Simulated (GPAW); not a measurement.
# A series of runs on Nb₂SnC (P6_3/mmc, 8 atoms in the cell)

```
Nb2SnC
1.0
    3.28321     0.00000     0.00000
   -1.64160     2.84334     0.00000
    0.00000     0.00000    13.76861
Nb Sn C
4 2 2
Direct
  0.33333   0.66667   0.08332
  0.66667   0.33333   0.91668
  0.66667   0.33333   0.58332
  0.33333   0.66667   0.41668
  0.33333   0.66667   0.75000
  0.66667   0.33333   0.25000
  0.00000   0.00000   0.00000
  0.00000   0.00000   0.50000
```

Base run A: PBEsol, GPAW PAW datasets PBEsol (made by gpaw-setup) (GPAW), self-consistent single point.

Its settings: mode = pw; ecut = 900 eV; xc = PBEsol; kpts = 5 5 2; mesh shift (steps) = 0 0 0; occupations.name = fermi-dirac; occupations.width = 0.1 eV; nbands = -14; convergence.forces = 0.001 eV/Å; symmetry.symmorphic = false; symmetry.tolerance = 0.0005; maxiter = 100.

The starting cell comes from a database of computed structures (which also holds hypothetical and non-ambient phases and stackings), without a prior relaxation at this level. Spin polarisation is off. Without a gap this mesh is coarse (it stands for a supercell whose shortest vector is 16 Å).

ΔF is the free energy per atom less that of run A. 

```
run                 eigensolver  ΔF (meV/atom)  largest force (eV/Å)  iterations
---  --------------------------  -------------  --------------------  ----------
A                       default           0.00                 0.483          28
B    {name: davidson, niter: 1}           0.00                 0.483          29
C    {name: davidson, niter: 3}           0.00                 0.484          24
D    {name: davidson, niter: 5}           0.00                 0.484          18
E                      rmm-diis           0.00                 0.484          42
F    {name: rmm-diis, niter: 5}           0.00                 0.483          28
G                            cg           0.00                 0.483          28
H          {name: cg, niter: 2}           0.00                 0.483          31
```

Runs B, C, D, E, F, G, H reached the same state as A (within 1 meV/atom). The fewest iterations to that state were 18 (D); the most were 42.
